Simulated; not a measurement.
A junction of AlP and BeTe (zinc blende or diamond type) with the (110) plane, the lattice of AlP, plain interfaces has a valence offset of +0.75 eV and a conduction offset of +0.67 eV (BeTe less AlP; cell of 7/7 layers).

Plane-wave PAW runs of the program at 420 eV without spin–orbit coupling: superlattices relaxed at PBE give the line-up of the potential, and HSE06 the edges of the strained bulks, on coarser meshes and at the points of PBE's edges. Conduction edges are the lowest valleys, and lattices are PBE's, which mostly lie over measured ones. Materials are held in the type named, stable or not, and perovskites are cubic and untilted by symmetry.

The pair is picked from cases where an offset moves by 0.05 eV or more; larger jumps than 0.2 eV per 1 % of strain, or 0.6 eV, are left out as doubtful line-ups.

Question: How do they change on going to the lattice of Si, all else kept?

Answer: The valence offset stays within 0.05 eV, at +0.77 eV, and the conduction offset moves by -0.06 eV to +0.61 eV.
